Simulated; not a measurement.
A computed series for ZrSiS: response to strain

Base system: ZrSiS in the PbFCl type structure (space group P4/nmm, No. 129; a = 3.516 Å, c = 8.030 Å; a model cell). Axes: x, y, z lie along a, b, c of the conventional cell.

Strains are applied to the cell and any free atomic positions relax; under stress the whole cell relaxes.

Level of theory: PBE-D3(BJ), PAW, 420 eV (without spin-orbit coupling).

Notes on the quantities. pressure: mean of the normal stresses, compression positive; energy relative to the base: free energy F.

| case | pressure | volume per atom | energy relative to the base |
|---|---|---|---|
| base | 0.0 GPa | 16.54 Å³ | 0 meV/atom |
| isotropic strain −4.72 % | 27.7 GPa | 14.31 Å³ | +170 meV/atom |
| isotropic strain −2.07 % | 10.1 GPa | 15.54 Å³ | +30 meV/atom |
| isotropic strain −1.13 % | 5.1 GPa | 15.99 Å³ | +8.6 meV/atom |
| isotropic strain +1.45 % | -5.5 GPa | 17.27 Å³ | +13 meV/atom |
| uniaxial strain ε_yy = −0.39 % | 0.6 GPa | 16.48 Å³ | +0.2 meV/atom |
| uniaxial stress, 5 GPa compression along z | – | 16.34 Å³ | +5.5 meV/atom |
| uniaxial stress, 1 GPa tension along x | – | 16.58 Å³ | +0.2 meV/atom |
| tensor shear ε_yz = −1.82 % | 0.1 GPa | 16.54 Å³ | +6.3 meV/atom |

Without a gap, meshes like the base's 13×13×6 leave anisotropic stresses uncertain by several tenths of a GPa, and small strain energies with them. Beyond what the load breaks, stability against distortions was not tested. The final runs are not spin-polarised.
